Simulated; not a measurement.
## Worked sum: formation energy of Y3Si5 (P-62m) from the elements

Consider the formation energy of Y3Si5 (P-62m) from the elements. Reaction: 3 Y (hcp) + 5 Si (diamond) → Y3Si5 (P-62m). Negative: the products are lower in energy. The value is per atom of the solid.

Y3Si5 (P-62m), 8 atoms in the cell; this is a structure built by hand that this text hasn't matched to a measured one. Conventional cell: a = b = 6.5909 Å, c = 4.1860 Å, α = β = 90.00°, γ = 120.00°.

Setting: static, neutral cells (PAW) whose structures rest at the PBE level. The program runs with its PAW set soft_1. Other levels take these structures. The lattices are those relaxed with PBE, so at other levels the solids can be strained, which adds to the spread. A dispersion term (D3(BJ), or D4 for r2SCAN) was computed beside these levels and is taken off wherever the name lacks it. Space groups of crystals are read within 0.01 Å.

Total energies of the cells in eV, at zero smearing width. They compare only within one column; the weights balance every element.

```csv
cell,atoms,weight,r2SCAN,PBE+D3(BJ)
Y3Si5 (P-62m),8,+1,-14780.26097,-14733.87561
Y (hcp),2,−3/2,-7719.45326,-7698.05300
Si (diamond),2,−5/2,-1278.12992,-1272.23847
```

r2SCAN: (-14780.26097) − 3/2 × (-7719.45326) − 5/2 × (-1278.12992) = -5.756 eV; dividing by 8 atoms gives -0.72 eV/atom.

PBE+D3(BJ): (-14733.87561) − 3/2 × (-7698.05300) − 5/2 × (-1272.23847) = -6.200 eV; dividing by 8 atoms gives -0.77 eV/atom.

What follows from the r2SCAN value: A formula unit of Y3Si5 has 8 atoms, so it forms with -0.7195 × 8 = -5.756 eV, or -555.4 kJ/mol at 96.485 kJ/mol per eV.
